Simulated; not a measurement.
Consider interstitial N in tetragonal SrTiO3, charge state -1. Method: PBE, PAW (plane waves to 420 eV).

Settings: 80 host sites, the relaxed PBE lattice, one k-point at (0.250, 0.250, 0.250), smearing 0.01 eV, spin-restricted, no image-charge correction. Energies are static. The charge state is imposed; whether it is stable for some Fermi level was not computed. Sites that were not tried may lie lower.

Barriers: single points on a 2×2×2 k-point mesh shifted by half a step at the bands' geometries.

The step: several atoms move together, O the farthest (a rearrangement that moves the defect's centre by under 1 Å); the atom moves 1.15 Å along (-0.21, 0.01, 0.00) of the unit cell; at the start the N atom holds a host O site and a host atom stands off its site; at the end the N atom holds a host O site and a host atom stands off its site; the moving atom starts with neighbours N at 1.43; Ti at 2.09, Ti at 2.15 Å and ends with N at 1.43; Ti at 2.10, Ti at 2.14 Å.

**Question.** Predict the migration barrier of this step from PBE, PAW.

**Answer.** 0.70 eV, the same both ways. At the saddle the moving atom has neighbours N at 1.41; Ti at 1.95 Å. The check of the saddle point's order was inconclusive.
